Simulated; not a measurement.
A bare Rh wire along [111], 13 atoms a period, relaxed period 6.366 Å, atoms relaxed at each strain.

| strain | energy (meV a period) | axial force (nN) |
|---|---|---|
| -0.015 | +36.6 | -1.21 |
| +0.015 | +33.6 | +1.15 |

All values below come from PBE (plane waves to 420 eV, PAW). Mesh 1×1×10. No spin polarisation, so a magnetic state wasn't tested. One-dimensional cell, images about 11 Å apart. An idealised model, cut from the bulk lattice. Only distortions within the start's symmetry and period were free. Buckling under compression is shut out by symmetry and the short period. Energies are free energies at a Fermi–Dirac width of 0.05 eV, from the unstrained cell.

Largest distance between nuclei across the axis 5.1 Å.

**Question.** Work out the axial stiffness dF/dε in two ways, and what it means for a modulus.

**Answer.** From the forces: (+1.15 − (-1.21))/0.030 = 78.7 nN. From the energies: (E₊ + E₋)/(ε² c) = 0.0702 eV/(0.015² × 6.366 Å) = 49.01 eV/Å = 78.5 nN. The two agree to within 1 %. A modulus needs an area, which is a convention at this size: a disc as wide as the nuclei (5.1 Å) gives 385 GPa, one 2.5 Å wider 173 GPa.
